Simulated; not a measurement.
Structure of amorphous As₂₄Sb₂₄ (periodic cell):

```
CELL_PARAMETERS angstrom
     10.85716    -0.62426    -0.41399
     -0.62426    10.62853    -0.46432
     -0.41399    -0.46432    10.52721
ATOMIC_POSITIONS crystal
  As 0.19247 0.15747 0.78914
  As 0.97236 0.15763 0.69351
  As 0.00457 0.79538 0.66110
  As 0.46494 0.32661 0.63350
  As 0.64479 0.73451 0.01252
  As 0.70004 0.17200 0.81922
  As 0.22421 0.85345 0.29393
  As 0.69934 0.71002 0.24836
  As 0.40615 0.50853 0.77301
  As 0.82314 0.69792 0.88907
  As 0.89164 0.91285 0.82884
  As 0.89102 0.28036 0.97643
  As 0.18719 0.71993 0.78613
  As 0.26302 0.59563 0.59264
  As 0.01529 0.60998 0.13518
  As 0.46141 0.17211 0.79753
  As 0.75760 0.24442 0.48895
  As 0.92559 0.14613 0.31306
  As 0.47282 0.91310 0.07653
  As 0.43250 0.73831 0.47504
  As 0.90645 0.92620 0.38318
  As 0.91136 0.41516 0.40878
  As 0.60561 0.24129 0.11765
  As 0.45066 0.98296 0.63713
  Sb 0.07603 0.19053 0.11943
  Sb 0.80330 0.45399 0.15475
  Sb 0.82462 0.64410 0.49142
  Sb 0.36208 0.12852 0.09747
  Sb 0.09790 0.65966 0.39603
  Sb 0.46206 0.57744 0.25850
  Sb 0.14039 0.96610 0.94056
  Sb 0.58033 0.48001 0.97710
  Sb 0.44382 0.82068 0.82070
  Sb 0.25758 0.37906 0.94796
  Sb 0.23883 0.27103 0.46947
  Sb 0.19462 0.43183 0.26715
  Sb 0.06228 0.38759 0.62267
  Sb 0.74400 0.04836 0.12641
  Sb 0.61519 0.93002 0.34091
  Sb 0.40270 0.09164 0.36897
  Sb 0.72681 0.39150 0.71148
  Sb 0.02861 0.49233 0.88293
  Sb 0.98898 0.85670 0.15192
  Sb 0.29971 0.71131 0.09391
  Sb 0.57210 0.32931 0.36063
  Sb 0.70878 0.97079 0.62711
  Sb 0.62212 0.67877 0.65890
  Sb 0.11471 0.99552 0.54409
```

Computed with PBE-D3(BJ), scalar-relativistic without spin-orbit coupling (plane waves to 420 eV, PAW). Neutral PBE cell, for pressure, forces and levels at a geometry relaxed on one k-point at (1/4, 1/4, 1/4): sampling: a 2×2×2 Γ-centred mesh; Fermi-Dirac width 0.05 eV; no spin polarisation.

The cell was made by melting and quenching with the CHGNet potential and then relaxed with DFT. The hot cell started wider than the set density and was brought back towards it in steps. It is the lowest in DFT energy of 3 quenches. It is a model cell: composition and starting density were chosen by hand, and all elements were melted together. The geometry includes D3(BJ) dispersion. Its density started from a set value of 5.63 and ended at 6.50 g/cm³. Cooling (nominally 53 K/ps over its main leg) ran many orders faster than in experiment, which tends to leave more defects and strain. A cell of this size samples the disorder only roughly. Volume and shape were free in the relaxation.

Q: Give the pressure and the spacing of the highest filled and lowest empty levels.

A: 
```yaml
Pressure on a 2×2×2 Γ-centred mesh: 0.63 GPa
Largest force and stress component on that mesh (the relaxation ran on one k-point at (1/4, 1/4, 1/4)): 0.39 eV/Å and 0.9 GPa
Gap on a 2×2×2 Γ-centred mesh (PBE): within the smearing (under twice its width)
```

The cell isn't at rest on the 2×2×2 mesh: the large forces come from the change of sampling after the relaxation. The levels at the Fermi energy are partly filled. A closed spacing in one fast-quenched cell at PBE doesn't show the material to be a metal.

Bonds are counted up to As-As 2.78 Å, As-Sb 3.02 Å, Sb-Sb 3.32 Å.

A PBE run started with 1 μB on atoms that lack a bond or may hold spare charge lost its moments. It used only the one k-point of the relaxation, where the levels are 0.31 eV apart; other starts and the 2×2×2 mesh weren't tried with spin.
